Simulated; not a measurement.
Consider ZnCu₂SnS₄ (space group I-4, No. 82; a = 5.468 Å, c = 10.935 Å). Axes: x, y, z lie along a, b, c of the conventional cell.

Method: PBE (PAW; 420 eV plane waves; without spin-orbit coupling).

Before the change:

* **Pressure**: 0.0 GPa
* **Band gap**: zero

One thing is altered: the cell is compressed by 5.52 % along x with no lateral relaxation; the atoms relax in the strained cell.

Problem. How does this affect the largest internal atomic displacement?

Solution. The largest internal atomic displacement is 0.021 Å.

Problem. Estimate the effect on the pressure.

Solution. The pressure (mean of the normal stresses, compression positive) goes from zero to 4.3 GPa.

Problem. How does this affect the valence-band top at Γ?

Solution. The valence-band top at Γ (three highest levels, from the VBM) amounts to 0.00, -0.08, -0.14 eV.

Problem. Estimate the effect on the band gap.

Solution. The band gap becomes 0.16 eV (base: zero).

No phonon test of stability was made. The final runs are not spin-polarised. Gaps under 0.05 eV, about the width of the smearing, are given as zero. A zero or small gap of ZnCu2SnS4 can be the functional's error rather than a property of the material.
